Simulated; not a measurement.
Consider a periodic stack without vacuum, bcc Mo (0 0 1) on polar orthorhombic HfO2 (1 0 0), 1 Mg on Hf sites of the substrate and one O taken out at each interface (film strained to the substrate, started from cuts of the bulks and a machine-learned relaxation; slabs Hf18Mg2O42 and Mo30, which can lie off the formulas): substrate slab Hf18Mg2O42, film Mo30, surface cells [[-1, 1], [-1, -1]] and [[-2, 1], [-1, -2]], film strained by +1.4 and +2.1 %, outermost planes O/O and Mo/Mo as cut, which need not be the usual terminations and can put a slab off its formula. Its start:

```
CELL_PARAMETERS angstrom
      7.19152     0.00000    -0.03966
     -0.04545     7.19138    -0.01490
      2.27358    -3.05038    24.41589
ATOMIC_POSITIONS crystal
  Hf 0.20542 0.03847 0.09139
  Hf 0.78558 0.56575 0.08308
  Hf 0.43971 0.82611 0.18451
  Hf 0.94696 0.31993 0.19742
  Mg 0.69266 0.97157 0.06979
  Hf 0.29117 0.49664 0.08810
  Hf 0.41705 0.31520 0.20299
  Hf 0.91805 0.81363 0.20126
  O  0.99808 0.04303 0.16416
  O  0.48193 0.53240 0.15779
  O  0.26478 0.77245 0.11672
  O  0.68456 0.25855 0.22227
  O  0.18733 0.76112 0.22522
  O  0.55020 0.46144 0.04924
  O  0.97914 0.96883 0.05190
  O  0.44273 0.96298 0.04004
  O  0.04998 0.54528 0.04829
  O  0.23309 0.24982 0.03746
  O  0.74658 0.72539 0.01978
  O  0.20081 0.31553 0.14211
  O  0.71165 0.80629 0.13156
  O  0.44582 0.07128 0.14984
  O  0.91004 0.53736 0.15480
  Hf 0.15638 0.13482 0.31431
  Hf 0.65193 0.63359 0.31190
  Hf 0.38225 0.93523 0.41172
  Hf 0.88416 0.42664 0.40617
  Hf 0.64430 0.11033 0.29730
  Hf 0.14775 0.61730 0.29802
  Hf 0.36469 0.41963 0.42332
  Hf 0.88350 0.89964 0.41553
  O  0.95669 0.14257 0.38632
  O  0.45959 0.64667 0.38689
  O  0.20994 0.86956 0.33984
  O  0.71803 0.36748 0.33242
  O  0.63684 0.34573 0.43986
  O  0.12932 0.88391 0.44994
  O  0.42765 0.53800 0.27311
  O  0.92739 0.03793 0.27276
  O  0.39457 0.08763 0.25930
  O  0.89780 0.59038 0.25915
  O  0.15149 0.33109 0.24852
  O  0.64997 0.83089 0.24048
  O  0.15451 0.41335 0.35189
  O  0.65060 0.91048 0.35008
  O  0.39168 0.16718 0.36850
  O  0.89998 0.66379 0.36261
  Mg 0.17260 0.17423 0.54895
  Hf 0.61854 0.73333 0.52521
  Hf 0.58164 0.22488 0.51606
  Hf 0.08021 0.65665 0.52568
  O  0.17766 0.91100 0.56766
  O  0.66529 0.47385 0.54022
  O  0.37046 0.62962 0.49768
  O  0.34208 0.18564 0.47861
  O  0.84189 0.68023 0.46921
  O  0.09603 0.44482 0.45702
  O  0.62617 0.95102 0.45890
  O  0.05439 0.42823 0.56797
  O  0.60417 0.01247 0.56423
  O  0.39543 0.29235 0.58852
  O  0.84431 0.76195 0.57611
  Mo 0.64056 0.46640 0.71237
  Mo 0.84075 0.07543 0.70917
  Mo 0.23635 0.26565 0.71108
  Mo 0.44396 0.86622 0.70926
  Mo 0.04841 0.66815 0.71302
  Mo 0.54281 0.13755 0.64448
  Mo 0.77248 0.74695 0.65473
  Mo 0.15422 0.93571 0.65163
  Mo 0.36807 0.51759 0.65111
  Mo 0.94959 0.37836 0.64884
  Mo 0.60791 0.52370 0.83930
  Mo 0.80944 0.12322 0.83613
  Mo 0.20940 0.32609 0.83902
  Mo 0.41065 0.92098 0.83752
  Mo 0.01370 0.72435 0.83931
  Mo 0.52514 0.19388 0.77360
  Mo 0.72660 0.79708 0.77533
  Mo 0.12692 0.99671 0.77465
  Mo 0.32808 0.59572 0.77613
  Mo 0.92548 0.39566 0.77516
  Mo 0.58677 0.54910 0.96675
  Mo 0.77903 0.18512 0.95330
  Mo 0.14889 0.36218 0.97133
  Mo 0.39985 0.97001 0.96044
  Mo 0.97836 0.81719 0.97064
  Mo 0.48594 0.25040 0.90068
  Mo 0.69824 0.84731 0.90088
  Mo 0.09733 0.05151 0.90036
  Mo 0.29415 0.65057 0.90550
  Mo 0.89655 0.46014 0.90144
```

The start was prepared with a machine-learned potential, and the result is one local minimum, with the in-plane cell held and forces under 0.04 eV/Å; the film can end far from its bulk form.

Level of theory: PBE (plane waves to 420 eV, PAW). No spin–orbit coupling; the runs are not spin-polarised; PBE gaps are too small against experiment. Its k-point mesh 4×4×1, Fermi–Dirac width 0.05 eV.

Q: Predict the relaxed interface.

A: 
- interface area = 51.7 Å²
- period = 24.07 Å
- heights between the nearest atoms of the two slabs at the two interfaces = 1.21 and 1.31 Å
- Hf–Mo contacts across the interfaces within 1.22 times the sum of covalent radii = 19, mean 3.56 Å
- Mo–O contacts across the interfaces within 1.22 times the sum of covalent radii = 16, mean 2.12 Å
- Mg–Mo contacts across the interfaces within 1.22 times the sum of covalent radii = 4, mean 3.17 Å
